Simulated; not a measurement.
Take AlP in the zinc blende structure (space group F-43m, No. 216; a = 5.508 Å) as the base. Axes: x, y, z lie along the cube axes.

The values are results of DFT with PBE, PAW potentials and a 420 eV plane-wave cutoff, no spin-orbit coupling, not measurements.

Base values:

The smallest direct gap is 3.09 eV and the shortest interatomic distance is 2.385 Å. The pressure comes out as 0.00 GPa.

Modification: the symmetric strain tensor [0.0090 0.0042 0.0081; 0.0042 -0.0113 -0.0146; 0.0081 -0.0146 -0.0112], atoms relaxed at fixed cell.

Task: What does the calculation give for the smallest direct gap after the change?

Result: The smallest direct gap shrinks by 0.132 eV to 2.95 eV.

Task: How does this affect the shortest interatomic distance?

Result: The shortest interatomic distance decreases by 0.027 Å to 2.358 Å.

Task: Estimate the effect on the pressure.

Result: The pressure (mean of the normal stresses, compression positive) goes from zero to 1.16 GPa.

No phonon test of stability was made.
